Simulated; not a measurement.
The parent structure is GaP in the zinc blende structure (space group F-43m, No. 216; a = 5.5060 Å).

(Cell as relaxed with PBE.)

Levels (PAW): PBE (420 eV, spin-orbit coupling left out); r2SCAN (500 eV, no spin-orbit coupling).

Each level relaxes its own structure.

```csv
base,PBE,r2SCAN
volume per atom,20.87 Å³,20.25 Å³
lattice parameter a,5.506 Å,5.451 Å
band gap,1.58 eV,1.85 eV
```

One thing is altered: As replaces 75.0 % of the P, ordered in a cell of 8 atoms (starting symmetry P-43m) and fully relaxed.

```csv
quantity,PBE,r2SCAN
shift of the gap caused by the change,-1.09 eV,…
volume per atom,22.95 Å³,…
band gap,0.49 eV,…
"gap character (in this cell's own zone, which can be folded)",direct at Γ,…
```

### Question
Given the PBE results, estimate those of r2SCAN.

### Answer

- shift of the gap caused by the change, r2SCAN: -0.57 eV
- volume per atom, r2SCAN: 22.09 Å³
- band gap, r2SCAN: 1.28 eV
- gap character (in this cell's own zone, which can be folded), r2SCAN: direct at Γ

PBE's shift of the gap caused by the change lies 0.526 eV below r2SCAN's; PBE's volume per atom lies 0.866 Å³ above r2SCAN's (3.9 %); PBE's band gap lies 0.79 eV below r2SCAN's; the two agree on the gap character. Neither level is exact; r2SCAN is the comparison here, not a measurement.

Each cell is one ordered arrangement of few atoms, which overstates ordering effects compared with a random alloy. Whether these cells are dynamically stable was not tested. k-point labels follow each cell's own Brillouin zone.
